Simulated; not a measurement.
Calculations: PBE, PAW, 420 eV (no SOC).

One of the cells below gave these results:

* **Band gap**: 2.02 eV
* **Gap character**: direct at Γ
* **Electron mass (principal values)**: 0.17 mₑ
* **Hole mass (degenerate bands, along [100])**: 0.18, 0.72, 0.72 mₑ

Cell A:

```xyz
2
Lattice="0.0000 3.0205 3.0205 3.0205 0.0000 3.0205 3.0205 3.0205 0.0000" Properties=species:S:1:pos:R:3 pbc="T T T"
Se     4.5308     4.5308     4.5308
Al     0.0000     0.0000     0.0000
```

Cell B:

```xyz
2
Lattice="0.0000 2.7217 2.7217 2.7217 0.0000 2.7217 2.7217 2.7217 0.0000" Properties=species:S:1:pos:R:3 pbc="T T T"
S      1.3609     1.3609     1.3609
Zn     0.0000     0.0000     0.0000
```

Cell C:

```xyz
2
Lattice="0.0000 3.0981 3.0981 3.0981 0.0000 3.0981 3.0981 3.0981 0.0000" Properties=species:S:1:pos:R:3 pbc="T T T"
Se     4.6471     4.6471     4.6471
Cd     0.0000     0.0000     0.0000
```

### Question
Which cell is it?

### Answer
Cell B, ZnS in the zinc blende structure (space group F-43m, No. 216). The others: cell A has band gap zero; cell C has band gap 0.49 eV and gap character direct at Γ.

Effective masses come from finite differences of ±0.01 Å⁻¹. A substituted structure can be a hypothetical phase: it was relaxed in the symmetry of its start and not tested for stability. Run without spin polarisation: AlSe (odd electron count).
